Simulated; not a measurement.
Base system: KNbO₃ in the cubic perovskite structure (space group Pm-3m, No. 221).

```
CELL_PARAMETERS angstrom
      3.98649     0.00000     0.00000
      0.00000     3.98649     0.00000
      0.00000     0.00000     3.98649
ATOMIC_POSITIONS crystal
  K  0.00000 0.00000 0.00000
  Nb 0.50000 0.50000 0.50000
  O  0.00000 0.50000 0.50000
  O  0.50000 0.50000 0.00000
  O  0.50000 0.00000 0.50000
```

All numbers come from plane-wave PAW DFT at the PBEsol level (unnamed code 420 eV), no SOC.

Before the change:

```
Item                                   Result
----------------------------  ---------------
Gap between the host's bands          1.53 eV
Gap character                 indirect, R → Γ
```

Perturbation: hole doping at 5.0×10^21 cm⁻³ (0.317 per cell), with a uniform compensating background at fixed cell and a 300 K Fermi–Dirac width.

### Question
What does the calculation give for the gap between the host's bands after the change?

### Answer
The gap between the host's bands goes up by 0.166 eV, from 1.53 eV to 1.69 eV.

### Question
How does this affect the gap character?

### Answer
The gap character remains indirect, R → Γ.

Carriers are added with a uniform compensating background; total energy and stress of such cells depend on the potential's zero and are not compared; many-body gap narrowing is missing at this level. Whether these cells are dynamically stable was not tested. Many cubic perovskites are stable only at high temperature; tilts and polar distortions were not tested. This is not the structure that KNbO3 has at room temperature and ambient pressure.
